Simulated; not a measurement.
System: L1₂ (Cu3Au-type) Ni₃Si. Method: PBEsol (plane waves, PAW).

Run with plane-wave cutoff 520 eV, 18×18×18 k mesh, Fermi–Dirac smearing 0.021 eV (set by the program), no spin polarisation, scalar-relativistic PAW data made under PBE.

Computed at the level's own relaxed cell.

Elastic tensor (GPa, Voigt notation, ions relaxed):

```
  350.2   185.4   185.4     0.0     0.0     0.0
  185.4   350.2   185.4     0.0     0.0     0.0
  185.4   185.4   350.2     0.0     0.0     0.0
    0.0     0.0     0.0   148.1     0.0     0.0
    0.0     0.0     0.0     0.0   148.1     0.0
    0.0     0.0     0.0     0.0     0.0   148.1
```

Worked from these constants: the tetragonal shear constant is C′ = (C11 − C12)/2 = 82.4 GPa against C44 = 148.1 GPa, so the tetragonal shear is the softer. The Zener ratio C44/C′ is 1.80 (1 for an isotropic solid), and the Cauchy pressure C12 − C44 is 37.3 GPa. With C11 + 2C12 = 721.0 GPa all three Born conditions hold; they don't test modes at the zone boundary.

The computed numbers hold no vibrational or temperature effects.

The program is a first-principles code.
